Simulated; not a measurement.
Start from InP in the zinc blende structure (space group F-43m, No. 216; a = 5.9594 Å). Axes: x, y, z lie along the cube axes.

Level of theory: PBE, PAW, cutoff 420 eV, spin-orbit coupling left out.

Strains are applied to the cell and any free atomic positions relax; under biaxial strain the out-of-plane vector relaxes too.

One change was made to it. Results:

The band gap rises by 0.03 eV to 0.47 eV; the energy grows by 0.9 meV/atom.

**Question.** Which change produced these results?
A) isotropic strain −1.36 %
B) biaxial strain −4.16 %, plane normal [111], relaxed out of plane
C) uniaxial strain ε_xx = −1.09 %
D) uniaxial strain ε_yy = +3.36 %

**Answer.** C, uniaxial strain ε_xx = −1.09 %. For comparison, the energy relative to the base in the other runs: isotropic strain −1.36 % gives +8.6 meV/atom; uniaxial strain ε_yy = +3.36 % gives +7.9 meV/atom; biaxial strain −4.16 %, plane normal [111], relaxed out of plane gives +40 meV/atom.

Whether these cells are dynamically stable was not tested. A zero or small gap of InP under uniaxial strain ε_yy = +3.36 % can be the functional's error rather than a property of the material.
